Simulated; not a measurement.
A set of cells, compared by their band gap.

Cell A: TaNO (P2₁/c), 12 atoms in the cell, k-point mesh 8×8×8 on the run's own vectors.
```yaml
crystal:
  lattice:
    - [5.00430, 0.00000, -0.00692]
    - [0.00000, 5.06212, 0.00000]
    - [-0.87417, 0.00000, 5.14819]
  atoms:
    - { symbol: Ta, position: [0.29359, 0.45409, 0.71617] }
    - { symbol: Ta, position: [0.70641, 0.54591, 0.28383] }
    - { symbol: Ta, position: [0.70641, 0.95409, 0.78383] }
    - { symbol: Ta, position: [0.29359, 0.04591, 0.21617] }
    - { symbol: N, position: [0.44371, 0.74405, 0.97891] }
    - { symbol: N, position: [0.55629, 0.25595, 0.02109] }
    - { symbol: N, position: [0.55629, 0.24405, 0.52109] }
    - { symbol: N, position: [0.44371, 0.75595, 0.47891] }
    - { symbol: O, position: [0.06217, 0.32512, 0.34756] }
    - { symbol: O, position: [0.93783, 0.67488, 0.65244] }
    - { symbol: O, position: [0.93783, 0.82512, 0.15244] }
    - { symbol: O, position: [0.06217, 0.17488, 0.84756] }
```

Cell B: TaNO (Pca2₁), 12 atoms in the cell; this is a structure built by hand that this text hasn't matched to a measured one, k-point mesh 8×8×8 on the run's own vectors.
```
TaNO
1.0
    0.00000     4.79475     0.00000
    0.00000     0.00000     5.10351
    5.81348     0.00000     0.00000
Ta N O
4 4 4
Direct
  0.23023   0.21203   0.06918
  0.76977   0.71203   0.93082
  0.23023   0.71203   0.43082
  0.76977   0.21203   0.56918
  0.03059   0.37105   0.36082
  0.96941   0.87105   0.63918
  0.03059   0.87105   0.13918
  0.96941   0.37105   0.86082
  0.51534   0.52992   0.62331
  0.48466   0.02992   0.37669
  0.51534   0.02992   0.87669
  0.48466   0.52992   0.12331
```

Cell C: TaNO (P2₁), 12 atoms in the cell; this is a structure built by hand that this text hasn't matched to a measured one, k-point mesh 8×8×8 on the run's own vectors.
```xyz
12
Lattice="4.9139 0.0000 0.0444 0.0000 5.0069 0.0000 0.0463 0.0000 5.1793" Properties=species:S:1:pos:R:3 pbc="T T T"
Ta     1.3698     1.2741     0.2641
Ta     3.5903     3.7776     4.9595
Ta     1.3005     3.7320     2.4450
Ta     3.6597     1.2285     2.7786
N      0.3801     1.8973     1.8976
N      4.5800     4.4007     3.3260
O      0.3534     4.3210     0.6552
O      4.6067     1.8176     4.5684
N      2.3010     2.4672     3.8363
N      2.6591     4.9707     1.3873
O      2.2145     4.9641     4.0083
O      2.7457     2.4607     1.2153
```

Cell D: TaNO (Pca2₁), 12 atoms in the cell; this is a structure built by hand that this text hasn't matched to a measured one, k-point mesh 8×8×8 on the run's own vectors.
```
CELL_PARAMETERS angstrom
      0.00000     4.90313     0.00000
      0.00000     0.00000     5.03076
      5.15621     0.00000     0.00000
ATOMIC_POSITIONS crystal
  Ta 0.28436 0.25024 0.02835
  Ta 0.71564 0.75024 0.97165
  Ta 0.28436 0.75024 0.47165
  Ta 0.71564 0.25024 0.52835
  O  0.06573 0.36738 0.37161
  O  0.93427 0.86738 0.62839
  O  0.06573 0.86738 0.12839
  O  0.93427 0.36738 0.87161
  N  0.45982 0.49538 0.73263
  N  0.54018 0.99538 0.26737
  N  0.45982 0.99538 0.76737
  N  0.54018 0.49538 0.23263
```

All numbers come from an electronic-structure code, plane waves with PAW, the program's default PAW set, cutoff 500 eV. The structures are at rest with PBE; other levels are single points on them. Neutral cells; Fermi-Dirac smearing of at most 0.05 eV in the solids, energies taken to zero width. The lattices are those relaxed with PBE, so at other levels the solids can be strained. Cells are local rest points, mostly with their start's symmetry. The runs are scalar-relativistic, without spin-orbit coupling. A dispersion term ran beside these levels; it doesn't touch the electrons. Gaps are highest filled to lowest empty Kohn-Sham level on the run's k-point mesh, states of defects and surfaces included; edges off the mesh make the true gap smaller, and under 0.08 eV counts as none; a gap is called direct where the least direct separation is within 0.02 eV of it.

**Question.** What does r2SCAN give for the band gap of each cell (eV)?

**Answer.** 
```tsv
cell	r2SCAN
A	2.31 (indirect)
B	2.45 (indirect)
C	2.04 (indirect)
D	2.17 (direct)
```

With r2SCAN the value is lowest for C and highest for B.
